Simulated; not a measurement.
Start of a relaxation of Hf-slab on ZrS2 (a run towards one local minimum of the spacing) (ZrS2 octahedral (1T); with S of the lower layer towards Hf of the upper; layers strained to one cell):

```yaml
crystal:
  lattice:
    - [6.32012, 0.00000, 0.00000]
    - [-3.16006, 5.47338, 0.00000]
    - [0.00000, 0.00000, 31.30000]
  atoms:
    - { symbol: S, position: [0.33333, 0.00000, 0.28754] }
    - { symbol: S, position: [0.66667, 0.66667, 0.28754] }
    - { symbol: S, position: [0.00000, 0.33333, 0.28754] }
    - { symbol: Zr, position: [0.00000, 0.00000, 0.33387] }
    - { symbol: Zr, position: [0.33333, 0.66667, 0.33387] }
    - { symbol: Zr, position: [0.66667, 0.33333, 0.33387] }
    - { symbol: S, position: [0.33333, 0.33333, 0.38019] }
    - { symbol: S, position: [0.66667, 0.00000, 0.38019] }
    - { symbol: S, position: [0.00000, 0.66667, 0.38019] }
    - { symbol: Hf, position: [0.00000, 0.00000, 0.47284] }
    - { symbol: Hf, position: [0.00000, 0.50000, 0.47284] }
    - { symbol: Hf, position: [0.50000, 0.00000, 0.47284] }
    - { symbol: Hf, position: [0.50000, 0.50000, 0.47284] }
    - { symbol: Hf, position: [0.83333, 0.16667, 0.55272] }
    - { symbol: Hf, position: [0.83333, 0.66667, 0.55272] }
    - { symbol: Hf, position: [0.33333, 0.16667, 0.55272] }
    - { symbol: Hf, position: [0.33333, 0.66667, 0.55272] }
    - { symbol: Hf, position: [0.00000, 0.00000, 0.63259] }
    - { symbol: Hf, position: [0.00000, 0.50000, 0.63259] }
    - { symbol: Hf, position: [0.50000, 0.00000, 0.63259] }
    - { symbol: Hf, position: [0.50000, 0.50000, 0.63259] }
    - { symbol: Hf, position: [0.83333, 0.16667, 0.71246] }
    - { symbol: Hf, position: [0.83333, 0.66667, 0.71246] }
    - { symbol: Hf, position: [0.33333, 0.16667, 0.71246] }
    - { symbol: Hf, position: [0.33333, 0.66667, 0.71246] }
```

Computed with PBE+D3(BJ) (plane waves to 420 eV, PAW). Scalar-relativistic, without spin–orbit coupling. Its k-point mesh 6×6×1, Fermi–Dirac width 0.05 eV. A dipole correction is on.

Held fixed: the whole cell; x and y of atoms 18, 19, 20, 21, 22, 23, 24, 25 are held; free forces relaxed under 0.012 eV/Å.

Question: What does it relax into, and how much energy is released?

Answer: The energy falls by 2.677 eV, and the end has space group P3, which the start had and the run cannot lower; the largest move of an atom within the cell is 0.973 Å (Zr6).

```yaml
crystal:
  lattice:
    - [6.32012, 0.00000, 0.00000]
    - [-3.16006, 5.47338, 0.00000]
    - [0.00000, 0.00000, 31.30000]
  atoms:
    - { symbol: S, position: [0.36069, 0.02438, 0.30562] }
    - { symbol: S, position: [0.66369, 0.63931, 0.30562] }
    - { symbol: S, position: [0.97562, 0.33631, 0.30562] }
    - { symbol: Zr, position: [0.00000, 0.00000, 0.34359] }
    - { symbol: Zr, position: [0.33333, 0.66667, 0.34380] }
    - { symbol: Zr, position: [0.66667, 0.33333, 0.36494] }
    - { symbol: S, position: [0.27333, 0.32587, 0.39854] }
    - { symbol: S, position: [0.67413, 0.94746, 0.39854] }
    - { symbol: S, position: [0.05254, 0.72667, 0.39854] }
    - { symbol: Hf, position: [0.00000, 0.00000, 0.45912] }
    - { symbol: Hf, position: [0.99392, 0.48827, 0.46460] }
    - { symbol: Hf, position: [0.49435, 0.00608, 0.46460] }
    - { symbol: Hf, position: [0.51173, 0.50565, 0.46460] }
    - { symbol: Hf, position: [0.83072, 0.15941, 0.54136] }
    - { symbol: Hf, position: [0.84059, 0.67130, 0.54136] }
    - { symbol: Hf, position: [0.32870, 0.16928, 0.54136] }
    - { symbol: Hf, position: [0.33333, 0.66667, 0.54178] }
    - { symbol: Hf, position: [0.00000, 0.00000, 0.62480] }
    - { symbol: Hf, position: [0.00000, 0.50000, 0.62506] }
    - { symbol: Hf, position: [0.50000, 0.00000, 0.62506] }
    - { symbol: Hf, position: [0.50000, 0.50000, 0.62506] }
    - { symbol: Hf, position: [0.83333, 0.16667, 0.70094] }
    - { symbol: Hf, position: [0.83333, 0.66667, 0.70094] }
    - { symbol: Hf, position: [0.33333, 0.16667, 0.70094] }
    - { symbol: Hf, position: [0.33333, 0.66667, 0.70084] }
```
